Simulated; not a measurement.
Cubic perovskite PbTiO3 (cubic high-temperature phase), treated with rVV10 (plane waves, PAW).

Settings: plane-wave cutoff 520 eV, 8×8×8 k mesh, Fermi–Dirac smearing 0.01 eV, no spin polarisation, scalar-relativistic PAW data made under PBE.

Pressure at four volumes; x = ln(V/12.596 Å³). One pressure is withheld.

| V (Å³/atom) | x | P (GPa) |
|---|---|---|
| 11.840 | -0.0619 | ? |
| 12.092 | -0.0408 | 7.84 |
| 12.596 | 0.0000 | 0.00 |
| 13.351 | 0.0582 | -8.99 |

Q: Pass a parabola P(x) through the three rows shown, estimate the bulk modulus and its pressure derivative near zero pressure, and predict the withheld pressure.

A: Slopes between the rows: (0.00 − (7.84))/(0.0000 − (-0.0408)) = -192.16 and (-8.99 − (0.00))/(0.0582 − (0.0000)) = -154.47 GPa. Their difference over the span 0.0990 is c = 37.69/0.0990 = 380.7 GPa, so P(x) = 7.84 + (-192.16)(x − (-0.0408)) + 380.7 (x − (-0.0408))(x − (0.0000)). At the middle row B = −dP/dx = −[-192.16 + 380.7 × 0.0408] = 176.6 GPa, and B′ = dB/dP = 2c/B = 4.3. At x = -0.0619 the parabola gives 12.39 GPa; the run gives 12.46 GPa. The Birch–Murnaghan fit to the energies at all volumes has B0 = 176 GPa and B′ = 4.4.

Note: the relaxation could not lower the start's symmetry, so the cell can be a saddle point above a distorted one.

Spin–orbit coupling is not included; it can shift volumes and moduli of such heavy elements.

The program is a first-principles code.
